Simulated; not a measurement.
**A computed series for BN: response to strain**

Consider BN in the wurtzite structure (space group P6_3mc, No. 186; a = 2.541 Å, c = 4.203 Å). Axes: x lies along a and z along c of the hexagonal cell.

Strains are applied to the cell, with its other strains held at zero (a stays fixed), and any free atomic positions relax.

Method: PBEsol (PAW; 420 eV plane waves; scalar-relativistic without spin-orbit coupling).

Notes on the quantities. energy relative to the base: free energy F; pressure: mean of the normal stresses, compression positive.

```tsv
change	energy relative to the base	pressure	electron mass	shortest interatomic distance	smallest direct gap
base	0 meV/atom	0.00 GPa	0.30 mₑ along c, 0.50 mₑ across (at K)	2.946 bohr	8.21 eV
uniaxial strain ε_zz = −3.00 %	+18 meV/atom	13.01 GPa	0.29 mₑ along z, 0.50 mₑ across (at K)	2.894 bohr	8.17 eV
uniaxial strain ε_zz = −2.40 %	+12 meV/atom	10.19 GPa	0.30 mₑ along z, 0.52 mₑ across (at K)	2.909 bohr	8.19 eV
uniaxial strain ε_zz = −1.80 %	+6.5 meV/atom	7.48 GPa	0.29 mₑ along z, 0.50 mₑ across (at K)	2.925 bohr	[?]
uniaxial strain ε_zz = −1.20 %	[?]	4.88 GPa	0.29 mₑ along z, 0.50 mₑ across (at K)	2.941 bohr	8.21 eV
uniaxial strain ε_zz = −0.60 %	+0.7 meV/atom	2.39 GPa	0.30 mₑ along z, 0.50 mₑ across (at K)	2.944 bohr	8.22 eV
```

Some entries are withheld; estimate them.


- uniaxial strain ε_zz = −1.80 %, smallest direct gap: 8.20 eV
- uniaxial strain ε_zz = −1.20 %, energy relative to the base: +2.8 meV/atom

Masses are band curvatures over ±0.01 Å⁻¹ around the edge; their small, uneven changes from row to row (such as 0.50 to 0.52 mₑ) are numerical scatter, not a response to strain. Whether these cells are dynamically stable was not tested.
